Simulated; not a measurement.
# Ca vacancy + N on the O site (V_Ca+N_O) (rock-salt CaO host)

All values below come from PBE, PAW (plane waves to 420 eV). A 2×2×2 supercell of 64 sites was used; the energies come from a 2×2×2 shifted sampling of its zone. Sites at the start: the Ca site; O 2.42 Å away. Charged cells carry a point-charge image correction with potential alignment at far atoms. Dielectric constants: PBE linear response of the host. Host gap at this level: 3.66 eV. A cell of this size leaves errors of a few tenths of an eV. Levels are measured in PBE's own, too narrow, gap. Spin–orbit coupling is left out. Each state is the lowest found from its start.

```
charge         moment (μB)  point group  largest move off a lattice site (Å)  image correction with alignment (eV)  above the lowest spin state (eV)
------  ------------------  -----------  -----------------------------------  ------------------------------------  --------------------------------
+1*                    4.0            –                                 0.17                                     –                              0.00
+1†     not spin-polarised            –                                 0.20                                 -0.27                              0.55
0†                     3.0            –                                 0.18                                  0.00                              0.00
0†                     3.0            –                                 0.18                                  0.00                              0.00
−1                     2.0     near C4v                                 0.18                                  0.43                              0.00
−1†     not spin-polarised            –                                 0.20                                  0.44                              0.54
```

* At this level the carrier isn't localised at the defect: at charge +1 holes occupy the valence band. Such a state is shallow or no state of the defect, and this cell gives it no level.

† Not settled in this cell, so no level is given: charge 0: carriers not clearly localised.

Point groups are those of the whole cell at tolerances of 0.03 and 0.1 Å ("near" where only the looser one holds); none is given for unsettled states.

Starting moments that weren't kept: charge +1 began with 2 μB and ended with 4.0; charge 0 began with 1 μB and ended with 3.0.

Flagged in the runs: a strain field that reaches the edge of the cell.

All states together cost about 2.5 core-hours (a rough figure).
